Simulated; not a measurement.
## Effect of H interstitial (started 1.80 Å from the nearest host atom) on TiSi2

Base system: a 12-atom supercell of TiSi2 (space group Cmcm, No. 63; a = 3.546 Å, b = 13.565 Å, c = 3.580 Å) at its relaxed geometry.

It is then changed as follows: one H atom is added in an open site, starting 1.80 Å from the nearest host atom, atoms relaxed at fixed cell, starting from a slightly rattled geometry.

The values are results of an electronic-structure code, PBE, PAW, cutoff 420 eV, spin-orbit coupling left out, earlier PAW set, not measurements. Γ-centred 5×7×7 mesh, Fermi–Dirac width 0.05 eV.

```tsv
quantity	base	changed	shift
pressure	0.0 GPa	1.9 GPa	+1.9 GPa
largest displacement of a host atom from its site in the perfect cell	–	0.10 Å	–
final site of the added atom	–	2 Si at 1.88 Å and 3 Ti at 1.94–2.00 Å	–
```

Final structure:

```xyz
13
Lattice="1.7730 -6.7825 0.0000 3.5459 0.0000 -3.5797 3.5459 0.0000 3.5797" Properties=species:S:1:pos:R:3 pbc="T T T"
Si     5.3161    -5.9943    -0.8895
Si     5.3156    -5.9940     2.6945
Si     3.6396    -0.8520     0.9029
Si     3.4493    -0.8506    -2.6773
Si     7.0890    -3.4402    -0.8843
Si     3.5432    -3.4403    -0.8902
Si     1.7699    -3.4532     0.9025
Si     5.3171    -3.4234     0.9028
Ti     5.3172    -1.4584    -0.9309
Ti     1.7717    -1.4583    -0.8436
Ti     3.5479    -5.3967     0.9024
Ti     7.0829    -5.4122     0.9026
H      1.7751    -0.6169     0.9033
```

Cost of the whole job for the changed cell (relaxation, final SCF and bands): around 9 core-minutes (rough).

In so small a cell the defect repeats every few ångströms: this is an ordered compound, not a dilute defect. The final runs are not spin-polarised. The defect cell is not spin-polarised.
